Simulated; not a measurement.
# ZrSiS (space group P4/nmm, No. 129)

```yaml
crystal:
  lattice:
    - [3.51888, 0.00000, 0.00000]
    - [0.00000, 3.51888, 0.00000]
    - [0.00000, 0.00000, 8.02866]
  atoms:
    - { symbol: Zr, position: [0.00000, 0.50000, 0.72908] }
    - { symbol: Zr, position: [0.50000, 0.00000, 0.27092] }
    - { symbol: Si, position: [0.00000, 0.00000, 0.00000] }
    - { symbol: Si, position: [0.50000, 0.50000, 0.00000] }
    - { symbol: S, position: [0.50000, 0.00000, 0.62056] }
    - { symbol: S, position: [0.00000, 0.50000, 0.37944] }
```

The values are results of PBEsol, without spin-orbit coupling, not measurements. k-mesh 13×13×6 (Γ-centred); smearing 0.05 eV (Fermi–Dirac).

The volume per atom is 16.57 Å³ and the density is 5.06 g/cm³. The band gap comes out as zero and the total energy is -1879.683 eV/atom (σ→0; compares only within this code and set-up).

Whether these cells are dynamically stable was not tested. The final runs are not spin-polarised. The zero gap fits the material: ZrSiS is a nodal-line semimetal.
